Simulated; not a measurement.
SrTe (Pm-3m, No. 221, 2 atoms in the cell; start mp-10653; a measured phase of this formula has another space group)

These are PBEsol+SOC (plane waves, PAW) values and carry that method's errors.

Settings: plane-wave cutoff 520 eV, 8×8×8 k mesh, Fermi–Dirac smearing 0.01 eV, PAW data made under PBE.

Cell (relaxed with PBEsol):

```cif
data_SrTe
_chemical_formula_sum 'Sr1 Te1'
_space_group_name_H-M_alt 'Pm-3m'
_space_group_IT_number 221
_space_group_name_Hall '-P 4 2 3'
_cell_length_a 4.01475
_cell_length_b 4.01475
_cell_length_c 4.01475
_cell_angle_alpha 90.000
_cell_angle_beta 90.000
_cell_angle_gamma 90.000
loop_
_atom_site_label
_atom_site_type_symbol
_atom_site_symmetry_multiplicity
_atom_site_Wyckoff_symbol
_atom_site_fract_x
_atom_site_fract_y
_atom_site_fract_z
_atom_site_occupancy
Sr1 Sr 1 a 0.00000 0.00000 0.00000 1
Te1 Te 1 b 0.50000 0.50000 0.50000 1
```

- band gap = 0.30 eV (direct)
- Γ–Γ gap = 1.19 eV

Static lattice: no zero-point or thermal effects.

It cost about 50 core-seconds (a rough figure) of CPU time.

A start named mp-… is a Materials Project structure, which need not be a measured phase.

The program is a quantum-chemistry and plane-wave code.
